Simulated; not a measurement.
## The (111) surface of tetragonal SrTiO3 in its 1x1 cell (cut with top plane 3 O + 2 Ti, bottom plane 2 O + 2 Sr), relaxed from an ideal cut (the real face may reconstruct), with unlike faces, outermost plane spacing 0.15 Å in the ideal cut (in the relaxation 1 O–Sr bonds broke)

The numbers are results of r2SCAN, at the PBE geometry (plane waves to 500 eV, PAW), not measurements.

Model: 70-atom slab, O42Sr14Ti14, 11.6 Å thick at the start, 4x3x1 mesh, Fermi-Dirac 0.025 eV, dipole correction, single point; no symmetry held, on the structure that PBE left; no spin, no spin-orbit, no U.

```json
{
 "gap_of_the_slab_on_its_k_mesh": "2.46 eV",
 "highest_filled_level_below_the_top_vacuum_level": "5.94 eV",
 "cost": "roughly 21 core-minutes"
}
```
